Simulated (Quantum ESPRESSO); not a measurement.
**Short convergence ladders for a (001) slab of PbTe (cut from a parent of space group no. 225; 4 atoms in the cell)**

```
CELL_PARAMETERS angstrom
      4.55421     0.00000     0.00000
      0.00000     4.55421     0.00000
      0.00000     0.00000    17.22031
ATOMIC_POSITIONS crystal
  Pb 0.00000 0.00000 0.59350
  Pb 0.50000 0.50000 0.40650
  Te 0.50000 0.50000 0.59350
  Te 0.00000 0.00000 0.40650
```

Base method: PBE, GBRV 1.5 ultrasoft (PBE) pseudopotentials (plane waves; Quantum ESPRESSO).

Base settings: ecutwfc = 40 Ry; ecutrho = 200 Ry; occupations = smearing; smearing = fermi-dirac; degauss = 0.0036749 Ry; mixing_mode = local-TF; potentials = {Pb: pb_pbe_v1.uspp.F.UPF, Te: te_pbe_v1.uspp.F.UPF}; K_POINTS = automatic 4 4 1 0 0 0; conv_thr = 1e-10 Ry; mixing_beta = 0.4.

The count of work is k-points × plane waves × bands × iterations; it is no time. Core times come from one kind of shared machine, to one figure; runs under 30 s give none.

**The vacuum**

At 3.0 Å the vacuum is no wider than the spacing of the layers inside the slab, so the periodic images bond into a slightly compressed bulk-like crystal. With only one k-point across the layers, that step's energy mixes this bonding with a large sampling error, so it is no measure of the bonding's strength, and its gap is neither a slab's nor the bulk's. At 5.0 Å the images still interact, and the same caution holds.

The mesh stays at the base's, so the ladder's end is converged at best in this setting alone.

Only quantities that move along the ladder and can be compared are tabulated.

| vacuum between outermost atoms (Å) | free energy less the last step's (meV/atom) | largest difference of a force vector from the last step's (eV/Å) | gap on the mesh (eV) | count of work / last | core time / last (rough) |
|---|---|---|---|---|---|
| 3.0 | -869.08 | 0.298 | 2.143 | 0.11 | 0.1 |
| 5.0 | -126.90 | 0.307 | 1.583 | 0.18 | 0.1 |
| 14.0 | -0.01 | 0.000 | 1.310 | 0.52 | 0.4 |
| 30.0 | 0.00 | 0.000 | 1.310 | 1.0 | 1 |

Smallest vacuum between outermost atoms (Å) that holds the forces within 0.005 eV/Å of the last step, with all finer ones: 14.0, at about 0.4 of the last step's time; the step before is off by 0.31 eV/Å.

Smallest vacuum between outermost atoms (Å) that holds the gap on the mesh within 0.05 eV of the last step, with all finer ones: 14.0, at about 0.4 of the last step's time; the step before is off by 0.27 eV.

Smallest vacuum between outermost atoms (Å) that holds the free energy within 5 meV/atom of the last step, with all finer ones: 14.0, at about 0.4 of the last step's time; the step before is off by 130 meV/atom.

**The plane-wave cutoff**

Moved along: ecutrho.

The mesh stays at the base's, so the ladder's end is converged at best in this setting alone.

Only quantities that move along the ladder and can be compared are tabulated.

```tsv
ecutwfc	free energy less the last step's (meV/atom)	largest difference of a force vector from the last step's (eV/Å)	gap on the mesh (eV)	count of work / last	core time / last (rough)
20 Ry	235.43	0.008	1.298	0.13	0.2
28 Ry	-3.67	0.007	1.280	0.27	0.2
40 Ry	4.86	0.001	1.310	0.42	0.4
80 Ry	0.00	0.000	1.311	1.0	1
```

Coarsest ecutwfc that holds the forces within 0.005 eV/Å of the last step, with all finer ones: 40 Ry, at 0.42 of the last step's count of work and about 0.4 of the last step's time; the step before is off by 0.007 eV/Å.

Coarsest ecutwfc that holds the gap on the mesh within 0.02 eV of the last step, with all finer ones: 40 Ry, at 0.42 of the last step's count of work and about 0.4 of the last step's time; the step before is off by 0.031 eV.

Coarsest ecutwfc that holds the free energy within 2 meV/atom: not settled: the last two steps still differ by 4.9 meV/atom, over half the tolerance, so the ladder does not show it.

On the base run: the starting cell has typed, rounded lattice constants, without a prior relaxation at this level. The slab is cut from that crystal, and its faces are unrelaxed. Its lattice was rescaled by up to half a per cent. Spin-orbit coupling is off. Spin polarisation is off, though cut faces can carry moments; a gap of a slab can lie between surface states. Another mesh or the band path of this cell gives a smaller gap, so this value is not converged in the mesh.
